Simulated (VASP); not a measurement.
KMgF3: energy against strain

KMgF3 (cubic perovskite, Pm-3m, 13.231 Å³/atom and stress up to 0.05 GPa in the relaxed cell, cube axes along x, y and z) under an equal strain ε along x and y, with z held. PBE in VASP (plane waves, PAW), 600 eV, 8×8×8 Γ-centred mesh, Gaussian smearing 0.05 eV; ions are relaxed, or left where forces stay under 0.02 eV/Å, within the symmetry of each cell.

Here s stands for strain and y for E less E0.

```
strain (%)  E less E0 (meV/atom)
----------  --------------------
-3.00                          ?
-1.50                       4.14
-1.00                       2.03
-0.50                       0.64
0.00                        0.00
0.50                        0.02
1.00                        0.72
1.50                        2.01
```

The 7 complete rows are fitted with a parabola, y against s. Least squares gives y = -0.004 - 0.6879·s + 1.3700·s². Residuals (row less fit): 0.030, -0.024, -0.042, 0.004, 0.025, 0.042, -0.037; standard error 0.042 (degrees of freedom: 4). Twice the quadratic coefficient over the volume, 2 × 1.3700 meV × 10⁴ × 0.1602 / 13.231 Å³, is the elastic constants 2(C11 + C12) = 332 ± 4 GPa (± standard error of the fit, which holds the terms cut off). The slope at zero strain comes mostly from how the cell was relaxed: at a finite cutoff the computed stress carries an error (Pulay stress), so a cell relaxed until that stress vanishes is slightly too small. Energies at a fixed cutoff largely escape this error, and their minimum lies at a small positive strain.

Problem. What does the fit predict for y at s = -3.00, and how far is the calculated value from it?

Solution. y = -0.004 - 0.6879 × (-3.0) + 1.3700 × (-3.0)² = 14.390 meV/atom. The calculation gives 15.50 meV/atom, 1.110 meV/atom above the prediction (7.2 % of the range of y in the table). The row lies outside the fitted rows, so this is an extrapolation. From the scatter of the fitted rows alone, a prediction at this place has a standard error of 0.160 meV/atom, so the miss is 6.9 times that.

A polynomial of degree 3 through the 12 other runs of the series gives 15.47 there, so most of the miss is curvature that the fit leaves out. The primitive cell can neither tilt nor turn polar against its symmetry, as such crystals can under strain. Rows are the converged runs of the series near zero and its far end, less any whose ions stayed unrelaxed beside relaxed ones; series whose fitted rows scatter by over a few per cent of the range, as at a crossing or softening among them, aren't shown in this form. Most that stay on the fit to the last digits aren't either.
